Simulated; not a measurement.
The reference is V in the bcc (W type) structure (space group Im-3m, No. 229; relaxed with 0.1 eV smearing).

```yaml
crystal:
  lattice:
    - [-1.49942, 1.49942, 1.49942]
    - [1.49942, -1.49942, 1.49942]
    - [1.49942, 1.49942, -1.49942]
  atoms:
    - { symbol: V, position: [0.00000, 0.00000, 0.00000] }
```

Cartesian axes are those of the cell as printed.

Calculations: PBE, without spin-orbit coupling, earlier PAW set.

Base values:

```
Property                        Result
-----------------------------  -------
Shortest interatomic distance  2.597 Å
```

It is then changed as follows: strain tensor (xx, yy, zz, yz, xz, xy) = (−0.80, +0.26, +2.25, +1.01, −0.34, +0.72) %, atoms relaxed at fixed cell.

**Question.** Estimate the effect on the stress, energy relative to the base and shortest interatomic distance.

**Answer.** The stress (xx, yy, zz, yz, xz, xy; compression positive) comes out as (-1.2, -2.5, -4.9, -0.5, 0.1, -0.2) GPa; the energy rises by 5.1 meV/atom; the shortest interatomic distance falls by 0.021 Å to 2.576 Å.

Stability against distortions was not tested. Seeded moments were not kept for the base. All final runs are without spin polarisation.
